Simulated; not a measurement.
```xyz
40
Lattice="6.3187 0.0000 0.0000 -3.1594 5.4722 0.0000 0.0000 0.0000 30.0680" Properties=species:S:1:pos:R:3 pbc="T T T"
S      1.5857     0.9088     9.4769
S      0.0000     3.6481     9.4656
S      4.7388     0.9188     9.4769
S      3.1536     3.6445     9.4769
W      0.0051     1.8330    11.0418
W     -1.5745     4.5513    11.0418
W      3.1594     1.8241    11.0615
W      1.5694     4.5601    11.0418
S      1.5695     0.8875    12.6303
S      0.0000     3.6481    12.7058
S      4.7654     0.9154    12.6303
S      3.1433     3.6692    12.6303
Ni     1.3562     0.3056    14.7266
Ni     0.8943     2.6276    14.7956
Ni     0.4366     4.9329    14.7956
Ni     3.1594     1.8241    14.8711
Ni     2.7459     4.1449    14.7266
Ni     5.3760     1.0217    14.7266
Ni    -1.3309     3.3838    14.7956
Ni    -2.2487     4.4388    16.7965
Ni     0.4396     1.3053    16.7965
Ni     0.0000     3.6481    16.8549
Ni     2.7055     0.5178    16.8419
Ni     2.2550     2.8702    16.8419
Ni     1.8091     5.2002    16.7965
Ni     4.5176     2.0842    16.8419
Ni     0.0000     0.0000    18.8462
Ni    -0.4513     2.3452    18.8753
Ni    -0.9027     4.6904    18.8753
Ni     1.8053     1.5635    18.8698
Ni     1.3540     3.9087    18.8753
Ni     4.0620     0.7817    18.8698
Ni     3.6107     3.1270    18.8698
Ni     1.3540     0.2606    20.9049
Ni     0.9027     2.6058    20.9163
Ni     0.4513     4.9510    20.9163
Ni     3.1594     1.8241    20.9130
Ni     2.7080     4.1693    20.9049
Ni     5.4160     1.0423    20.9049
Ni    -1.3540     3.3875    20.9163
```
Starting moments (μB, in the order of the record's atoms S S S S W W W W S S S S Ni Ni Ni Ni Ni Ni Ni Ni Ni Ni Ni Ni Ni Ni Ni Ni Ni Ni Ni Ni Ni Ni Ni Ni Ni Ni Ni Ni): 0.0 0.0 0.0 0.0 0.0 0.0 0.0 0.0 0.0 0.0 0.0 0.0 0.7 0.7 0.7 0.7 0.7 0.7 0.7 0.7 0.7 0.7 0.7 0.7 0.7 0.7 0.7 0.7 0.7 0.7 0.7 0.7 0.7 0.7 0.7 0.7 0.7 0.7 0.7 0.7.

Method: PBE+D3(BJ) (plane waves to 420 eV, PAW). Spin–orbit coupling is left out; with elements this heavy it can move edges by tenths of an eV. Its k-point mesh 6×6×1, Fermi–Dirac width 0.05 eV. A dipole correction is on.

### Question
Name the layers and their stacking, and give its binding and band alignment.

### Answer
Ni-slab (√7×√7) on WS2 (2×2), started at antiparallel, shifted by (2/3,1/3) (WS2 trigonal-prismatic (1H); layers strained to one cell; started ferromagnetic); the local minimum reached from a spacing of 2.9 Å, and another start can end elsewhere.
- step of the vacuum level across the stack (top less bottom) = +0.55 eV
- in-plane strain of Ni-slab against the same thin slab relaxed alone = -1.9 %
- interaction energy of the frozen layers = -103.6 meV/Å²
- interaction energy without the D3 term at this geometry = -23.1 meV/Å²
- work functions of the lower and upper faces = 4.64 and 5.19 eV
- estimate of the barrier from a rigid shift of the sheet's edges = withheld, since binding this strong or this close can mix the sheet's bands with the metal's
- work function of the free Ni-slab face = 5.20 eV
- electron barrier by the Schottky–Mott rule, from the layers frozen as in the stack = 1.43 eV
